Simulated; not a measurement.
Structure of molten Hf16O32 (periodic cell): The frame is taken from the liquid, at a set temperature of 3300 K (mean kinetic temperature of the stretch 3180 K), run with the CHGNet potential and a short-range wall. O atoms were pushed apart under 1.9 Å during the dynamics, to hinder bonds among them. The volume is set by the preparation, not predicted. It is a model cell: composition and starting density were chosen by hand, and all elements were melted together. The stretch lasted under a few ps.

```yaml
crystal:
  lattice:
    - [8.56253, 0.00000, 0.00000]
    - [0.00000, 8.56253, 0.00000]
    - [0.00000, 0.00000, 8.56253]
  atoms:
    - { symbol: Hf, position: [0.41390, 0.33565, 0.23879] }
    - { symbol: Hf, position: [0.66262, 0.41534, 0.79238] }
    - { symbol: Hf, position: [0.74839, 0.55121, 0.14795] }
    - { symbol: Hf, position: [0.15430, 0.63555, 0.28293] }
    - { symbol: Hf, position: [0.45658, 0.90538, 0.15434] }
    - { symbol: Hf, position: [0.18429, 0.07649, 0.43881] }
    - { symbol: Hf, position: [0.35901, 0.18191, 0.83854] }
    - { symbol: Hf, position: [0.24761, 0.48492, 0.65821] }
    - { symbol: Hf, position: [0.65062, 0.06439, 0.54950] }
    - { symbol: Hf, position: [0.56909, 0.67915, 0.44480] }
    - { symbol: Hf, position: [0.97860, 0.16108, 0.88870] }
    - { symbol: Hf, position: [0.55334, 0.79584, 0.83573] }
    - { symbol: Hf, position: [0.19842, 0.82819, 0.74111] }
    - { symbol: Hf, position: [0.89519, 0.35563, 0.45646] }
    - { symbol: Hf, position: [0.82547, 0.94696, 0.23450] }
    - { symbol: Hf, position: [0.90351, 0.71501, 0.68975] }
    - { symbol: O, position: [0.07538, 0.57830, 0.47698] }
    - { symbol: O, position: [0.52058, 0.92160, 0.37776] }
    - { symbol: O, position: [0.06283, 0.68746, 0.84656] }
    - { symbol: O, position: [0.60163, 0.48951, 0.28401] }
    - { symbol: O, position: [0.58413, 0.58871, 0.96529] }
    - { symbol: O, position: [0.49143, 0.03805, 0.70663] }
    - { symbol: O, position: [0.79804, 0.22107, 0.69904] }
    - { symbol: O, position: [0.35159, 0.67940, 0.73611] }
    - { symbol: O, position: [0.96953, 0.78951, 0.20755] }
    - { symbol: O, position: [0.35888, 0.90612, 0.92206] }
    - { symbol: O, position: [0.93703, 0.50473, 0.26912] }
    - { symbol: O, position: [0.69680, 0.46443, 0.52743] }
    - { symbol: O, position: [0.92533, 0.94656, 0.77540] }
    - { symbol: O, position: [0.50732, 0.26410, 0.06495] }
    - { symbol: O, position: [0.69379, 0.76733, 0.24261] }
    - { symbol: O, position: [0.22428, 0.06406, 0.69408] }
    - { symbol: O, position: [0.34900, 0.69592, 0.17835] }
    - { symbol: O, position: [0.39050, 0.57137, 0.44695] }
    - { symbol: O, position: [0.99911, 0.43631, 0.67510] }
    - { symbol: O, position: [0.43020, 0.40996, 0.77832] }
    - { symbol: O, position: [0.29795, 0.06905, 0.25001] }
    - { symbol: O, position: [0.85570, 0.42508, 0.95052] }
    - { symbol: O, position: [0.65973, 0.90972, 0.98614] }
    - { symbol: O, position: [0.95631, 0.12140, 0.39250] }
    - { symbol: O, position: [0.90351, 0.09480, 0.08576] }
    - { symbol: O, position: [0.81000, 0.86354, 0.51462] }
    - { symbol: O, position: [0.15768, 0.84950, 0.48852] }
    - { symbol: O, position: [0.28061, 0.27008, 0.50568] }
    - { symbol: O, position: [0.16466, 0.25530, 0.92289] }
    - { symbol: O, position: [0.63600, 0.16933, 0.34946] }
    - { symbol: O, position: [0.19919, 0.40142, 0.17780] }
    - { symbol: O, position: [0.71111, 0.65286, 0.72566] }
```

Computed with PBE, scalar-relativistic without spin-orbit coupling (plane waves to 420 eV, PAW). Sampling: one k-point at (1/4, 1/4, 1/4); Fermi-Dirac width 0.1 eV; no spin polarisation.

Task: What static pressure (without the ions' kinetic part) does the frame have on this sampling and cutoff?

Result: 92.9 kbar

Task: Give the DFT forces beside those of the CHGNet potential, and the mean absolute difference of the components.

Result: 
```csv
atom,Fx,Fy,Fz,Fx CHGNet,Fy CHGNet,Fz CHGNet
Hf1,-2.86,0.21,3.93,-2.21,0.13,3.79
Hf2,4.42,1.15,0.60,4.34,1.17,0.57
Hf3,3.87,1.59,-5.62,3.82,1.90,-5.26
Hf4,-1.73,-0.50,-2.89,-2.22,-0.25,-2.86
Hf5,-1.45,-0.92,0.92,-0.85,-0.50,0.68
Hf6,-1.93,-1.23,1.40,-2.28,-1.22,1.32
Hf7,1.15,-0.40,2.02,0.82,-0.35,1.67
Hf8,-3.99,-1.60,-4.13,-3.08,-1.24,-3.91
Hf9,3.43,-0.75,-1.69,3.59,-1.05,-1.43
Hf10,4.62,0.86,-1.66,5.12,1.25,-1.29
Hf11,-6.55,-0.56,-2.44,-6.19,-0.81,-1.69
Hf12,-0.05,-0.96,0.90,-0.36,-0.74,0.50
Hf13,-1.37,7.15,-0.19,-1.72,6.83,-0.46
Hf14,1.10,1.76,1.43,0.59,1.46,0.96
Hf15,1.82,3.19,1.61,1.60,3.19,1.98
Hf16,5.17,2.32,-4.65,5.61,2.86,-4.06
O17,0.34,-0.37,4.36,0.23,-1.04,4.98
O18,-0.69,-1.45,3.27,-0.51,-2.17,2.36
O19,0.84,-1.37,1.07,0.66,-1.26,1.14
O20,-3.18,-1.65,1.13,-3.56,-1.44,0.86
O21,-0.08,0.80,-0.43,0.32,0.59,-0.37
O22,2.24,-1.07,-0.36,2.54,-0.86,-0.48
O23,-2.18,-0.28,-0.54,-2.03,-0.16,-0.58
O24,3.90,-1.71,-1.07,3.41,-2.09,-1.00
O25,3.30,-1.02,-0.54,3.49,-1.33,-0.67
O26,-1.29,1.03,1.16,-1.31,0.87,1.52
O27,-1.81,-2.32,0.14,-1.49,-2.52,0.48
O28,0.53,-0.09,1.93,0.68,-0.05,1.90
O29,1.48,-1.02,0.35,1.64,-0.79,0.39
O30,0.72,-2.18,-5.30,0.42,-1.77,-4.89
O31,-3.60,-3.75,-0.70,-4.01,-3.79,-0.73
O32,-2.60,-0.06,0.14,-2.29,0.15,0.22
O33,2.25,3.18,-0.61,1.99,2.70,-0.43
O34,-5.20,-2.12,1.67,-5.75,-2.18,1.64
O35,0.64,-1.59,0.25,0.89,-0.74,-0.49
O36,-0.07,-2.99,0.01,-0.42,-3.13,-0.26
O37,1.77,0.11,-3.01,1.68,0.16,-2.95
O38,-2.67,-0.92,-0.25,-3.15,-1.11,-0.30
O39,-0.34,1.12,2.61,-0.36,1.11,2.57
O40,-0.02,1.24,0.64,-0.15,1.56,0.54
O41,0.45,0.90,-1.06,0.52,0.96,-1.26
O42,-2.54,0.46,-0.26,-2.39,0.51,-0.31
O43,0.81,-0.64,1.49,1.12,-0.88,1.33
O44,0.93,3.32,0.76,1.18,3.77,0.70
O45,3.80,1.65,0.50,3.22,1.19,-0.12
O46,0.82,1.37,0.77,0.83,1.34,0.93
O47,2.14,1.61,1.75,2.34,1.72,1.89
O48,-6.37,-1.49,0.60,-6.28,-1.97,0.87
```
(forces in eV/Å)
Mean absolute difference 0.263 eV/Å against an r.m.s. DFT component of 2.28 eV/Å.
